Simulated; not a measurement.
Consider a 16-atom cell of (B,Al)N started in the wurtzite structure, site fractions B 0.875, Al 0.125, short-range order -0.14 in the first shell of the mixed sites (0 is random, a negative value favours unlike neighbours), space group Pm at the end. Its start:

```yaml
crystal:
  lattice:
    - [5.27240, 0.00000, 0.00000]
    - [0.00000, 4.55772, 0.00171]
    - [0.00000, 0.00163, 4.30872]
  atoms:
    - { symbol: B, position: [0.99002, 0.33933, 0.00746] }
    - { symbol: B, position: [0.50998, 0.33933, 0.00746] }
    - { symbol: B, position: [0.25000, 0.81697, 0.00584] }
    - { symbol: B, position: [0.75000, 0.83863, 0.99833] }
    - { symbol: Al, position: [0.25000, 0.15938, 0.50099] }
    - { symbol: B, position: [0.75000, 0.17506, 0.49547] }
    - { symbol: B, position: [0.50906, 0.66360, 0.49570] }
    - { symbol: B, position: [0.99094, 0.66360, 0.49570] }
    - { symbol: N, position: [0.97354, 0.35031, 0.36688] }
    - { symbol: N, position: [0.52646, 0.35031, 0.36688] }
    - { symbol: N, position: [0.25000, 0.78661, 0.36604] }
    - { symbol: N, position: [0.75000, 0.84676, 0.36990] }
    - { symbol: N, position: [0.25000, 0.16629, 0.92452] }
    - { symbol: N, position: [0.75000, 0.16668, 0.86974] }
    - { symbol: N, position: [0.50326, 0.66856, 0.86856] }
    - { symbol: N, position: [0.99674, 0.66856, 0.86856] }
```

The mixing enthalpy is taken against the end members in the wurtzite type (which need not be the stable form of BN), relaxed in the same cell and mesh.

Methods: PBE (plane waves to 420 eV, PAW); HSE06 (plane waves to 420 eV, PAW). Geometries and values that name no level are of the first. Spin–orbit coupling is left out; PBE gaps are too small against experiment. Its k-point mesh 3×4×4, Fermi–Dirac width 0.01 eV. HSE06 ran on meshes of its own (2×3×3); its edges and gaps are taken over the mesh and over extra points off it, mostly where PBE has its edges.

```json
[
 {"end member": "BN", "weight": "0.875", "volume per atom (Å³)": "5.97", "PBE gap (eV)": "5.23"},
 {"end member": "AlN", "weight": "0.125", "volume per atom (Å³)": "10.64", "PBE gap (eV)": "4.03"}
]
```

Q: Predict the alloy's volume, bond lengths, mixing enthalpy and gap.

A: 
```
Quantity                                                                                           Value
----------------------------------------------------------  --------------------------------------------
volume per atom                                                                                  6.50 Å³
B–N bonds                                                   1.593 Å on average, from 1.525 to 1.619 (28)
Al–N bonds                                                   1.806 Å on average, from 1.791 to 1.833 (4)
mixing enthalpy per site of the mixed sublattice                                                 261 meV
departure of the mean lattice parameter from Vegard's line                                        +0.2 %
PBE gap over the mesh and listed points off it                                                   5.01 eV
HSE06 gap (2×3×3 mesh)                                                                           6.35 eV
```
